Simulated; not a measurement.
# TiO2 under a change: Ti → Mg

The parent structure is TiO2 in the anatase structure (space group I4_1/amd, No. 141; a = 3.7984 Å, c = 9.7038 Å).

It is then changed as follows: Mg takes the place of Ti on all its sites, then cell and atoms are relaxed.

Method: PBE, PAW, 420 eV (scalar-relativistic without spin-orbit coupling), earlier PAW set. k-mesh 16×16×16 (Γ-centred); smearing 0.05 eV (Fermi–Dirac), for the changed cell.

| quantity | base | changed | shift |
|---|---|---|---|
| volume per atom | 11.67 Å³ | 13.20 Å³ | +1.53 Å³ |
| density | 3.79 g/cm³ | 2.36 g/cm³ | -1.43 g/cm³ |
| lattice parameter a | 3.798 Å | 4.037 Å | +0.239 Å |
| c/a ratio | 2.555 | 2.408 | -0.147 |
| space group | I4_1/amd (No. 141) | I4_1/amd (No. 141) | – |
| shortest interatomic distance | 1.946 Å | 2.037 Å | +0.091 Å |
| band gap | 2.13 eV | zero | – |
| magnetic state | not spin-polarised | ferromagnetic | – |
| largest site moment | 0.00 μB | 0.89 μB | +0.89 μB |

Final structure:

```yaml
crystal:
  lattice:
    - [-2.01849, 2.01849, 4.86051]
    - [2.01849, -2.01849, 4.86051]
    - [2.01849, 2.01849, -4.86051]
  atoms:
    - { symbol: Mg, position: [0.50000, 0.50000, 0.00000] }
    - { symbol: Mg, position: [0.25000, 0.75000, 0.50000] }
    - { symbol: O, position: [0.27792, 0.27792, 0.00000] }
    - { symbol: O, position: [0.02792, 0.52792, 0.50000] }
    - { symbol: O, position: [0.47208, 0.97208, 0.50000] }
    - { symbol: O, position: [0.72208, 0.72208, 0.00000] }
```

Cost of the whole job for the changed cell (relaxation, final SCF and bands): around 19 core-minutes (rough).

Other magnetic orders, which the real material may have, were not ruled out. No phonon test of stability was made. As relaxed here, MgO2 is a hypothetical phase, not in the database extracts checked. Spin-polarised in the final run: MgO2; the other runs are not.
